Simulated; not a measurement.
Consider AgI in the zinc blende structure (space group F-43m, No. 216; a = 6.628 Å).

Computed with DFT with PBE, PAW potentials and a 420 eV plane-wave cutoff, without spin-orbit coupling.

One change was made to it. Results:

```json
[
 {"quantity": "band gap", "base": "1.34 eV", "after": "1.39 eV"},
 {"quantity": "hole mass (degenerate bands, along [100])", "base": "0.22, 0.79, 0.79 mₑ (at Γ)", "after": "0.16, 0.40, 0.40 mₑ (at Γ)"},
 {"quantity": "lattice parameter a", "base": "6.628 Å", "after": "5.806 Å"},
 {"quantity": "electron mass", "base": "0.18 mₑ (at Γ)", "after": "0.14 mₑ (at Γ)"}
]
```

Question: What was done to the base?
A. pressure −1 GPa
B. pressure 60 GPa
C. pressure 30 GPa
D. pressure 1.8 GPa
E. pressure 4.2 GPa

Answer: C, pressure 30 GPa. For comparison, the hole mass in the other runs: pressure 4.2 GPa gives 0.20, 0.65, 0.65 mₑ (at Γ); pressure 60 GPa gives 0.15, 0.31, 0.31 mₑ (at Γ); pressure 1.8 GPa gives 0.21, 0.72, 0.72 mₑ (at Γ); pressure −1 GPa gives 0.23, 0.85, 0.85 mₑ (at Γ).

With I present, leaving out spin-orbit coupling can change the band edges. Load acts through the strain it causes; cell and atoms are relaxed under it. Masses are band curvatures over ±0.01 Å⁻¹ around the edge. Stability against distortions was not tested. Real AgI turns to the denser rock-salt structure already below 1 GPa; denser phases were not computed, so the compressed zinc blende cells here are hypothetical and lie past the real transition.
